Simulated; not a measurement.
A thermal frame of free sheet of monolayer 1H WSe2, cell W20Se40, with vacuum along z, from MD with PBE, large-core Se at 900 K. Method: r2SCAN (plane waves, PAW).

| Item | Result |
|---|---|
| plane-wave cutoff | 500 eV |
| k-points | Γ only |
| Fermi-Dirac width | 0.078 eV |
| spin | not polarised; no spin-orbit coupling |

A check of the k-sampling: on the last frame of the same run a denser mesh moved the PBE, large-core Se forces by 0.028 eV/Å rms and the free energy by 4 meV/atom.

```yaml
crystal:
  lattice:
    - [16.60110, 0.00000, 0.00000]
    - [-6.64044, 11.50160, 0.00000]
    - [0.00000, 0.00000, 16.35650]
  atoms:
    - { symbol: Se, position: [0.12717, 0.08320, 0.59826] }
    - { symbol: Se, position: [0.13327, 0.06913, 0.39248] }
    - { symbol: W, position: [0.05816, 0.14546, 0.48695] }
    - { symbol: Se, position: [0.12536, 0.31327, 0.60600] }
    - { symbol: Se, position: [0.14833, 0.32982, 0.40142] }
    - { symbol: W, position: [0.07127, 0.40803, 0.49634] }
    - { symbol: Se, position: [0.11103, 0.55629, 0.60787] }
    - { symbol: Se, position: [0.14701, 0.58527, 0.39712] }
    - { symbol: W, position: [0.06371, 0.65446, 0.49736] }
    - { symbol: Se, position: [0.13324, 0.82404, 0.59498] }
    - { symbol: Se, position: [0.13380, 0.82746, 0.39867] }
    - { symbol: W, position: [0.06797, 0.91274, 0.49682] }
    - { symbol: Se, position: [0.32041, 0.06493, 0.60771] }
    - { symbol: Se, position: [0.31883, 0.06492, 0.38612] }
    - { symbol: W, position: [0.26139, 0.15051, 0.50702] }
    - { symbol: Se, position: [0.33236, 0.31734, 0.61550] }
    - { symbol: Se, position: [0.34212, 0.32725, 0.40744] }
    - { symbol: W, position: [0.27118, 0.40448, 0.50336] }
    - { symbol: Se, position: [0.33102, 0.56778, 0.60710] }
    - { symbol: Se, position: [0.32741, 0.56414, 0.39966] }
    - { symbol: W, position: [0.26003, 0.64660, 0.51322] }
    - { symbol: Se, position: [0.33724, 0.82034, 0.60434] }
    - { symbol: Se, position: [0.32111, 0.80678, 0.40951] }
    - { symbol: W, position: [0.26742, 0.90501, 0.49978] }
    - { symbol: Se, position: [0.53795, 0.06543, 0.59236] }
    - { symbol: Se, position: [0.53720, 0.07423, 0.37727] }
    - { symbol: W, position: [0.45979, 0.14306, 0.49939] }
    - { symbol: Se, position: [0.53969, 0.30763, 0.60581] }
    - { symbol: Se, position: [0.52140, 0.31932, 0.39350] }
    - { symbol: W, position: [0.46393, 0.38743, 0.51311] }
    - { symbol: Se, position: [0.54018, 0.57481, 0.61320] }
    - { symbol: Se, position: [0.52280, 0.55793, 0.39747] }
    - { symbol: W, position: [0.46759, 0.66442, 0.50241] }
    - { symbol: Se, position: [0.53983, 0.82633, 0.61170] }
    - { symbol: Se, position: [0.53675, 0.83035, 0.39200] }
    - { symbol: W, position: [0.46566, 0.89991, 0.49381] }
    - { symbol: Se, position: [0.73791, 0.07306, 0.58771] }
    - { symbol: Se, position: [0.73011, 0.05275, 0.38737] }
    - { symbol: W, position: [0.65804, 0.14761, 0.48470] }
    - { symbol: Se, position: [0.74553, 0.32471, 0.58979] }
    - { symbol: Se, position: [0.73313, 0.32759, 0.38919] }
    - { symbol: W, position: [0.67045, 0.39767, 0.50198] }
    - { symbol: Se, position: [0.74022, 0.57758, 0.58400] }
    - { symbol: Se, position: [0.74750, 0.57205, 0.38128] }
    - { symbol: W, position: [0.66154, 0.64548, 0.48738] }
    - { symbol: Se, position: [0.74583, 0.81422, 0.59404] }
    - { symbol: Se, position: [0.73518, 0.82319, 0.39064] }
    - { symbol: W, position: [0.66878, 0.89864, 0.49790] }
    - { symbol: Se, position: [0.93473, 0.07216, 0.60585] }
    - { symbol: Se, position: [0.91663, 0.04775, 0.39279] }
    - { symbol: W, position: [0.86379, 0.14389, 0.49201] }
    - { symbol: Se, position: [0.93482, 0.33331, 0.58323] }
    - { symbol: Se, position: [0.93368, 0.30674, 0.38805] }
    - { symbol: W, position: [0.86715, 0.41687, 0.48272] }
    - { symbol: Se, position: [0.93058, 0.55849, 0.59646] }
    - { symbol: Se, position: [0.95167, 0.57259, 0.37258] }
    - { symbol: W, position: [0.86650, 0.64395, 0.48229] }
    - { symbol: Se, position: [0.93508, 0.81463, 0.59272] }
    - { symbol: Se, position: [0.94331, 0.81403, 0.39485] }
    - { symbol: W, position: [0.87061, 0.90030, 0.49801] }
```

**Question.** Give the forces on atoms 1, 3, 7, 9, 17, 19, 26, 39, 40, 48 (eV/Å), the Kohn-Sham gap at the supercell's Γ point.

**Answer.** 
```
atom              Fx Fy Fz
----  --------------------
Se1     0.128 -1.319 0.227
W3      -0.157 1.412 2.293
Se7     1.672 1.256 -0.739
W9     0.522 -0.637 -1.018
Se17   -0.660 -1.380 0.002
Se19     0.669 0.181 0.008
Se26   -1.533 -0.968 1.859
W39      2.623 1.182 0.357
Se40   -0.389 -1.370 0.723
W48   -0.731 -0.522 -0.174
```
- Kohn-Sham gap at the supercell's Γ point: 1.29 eV
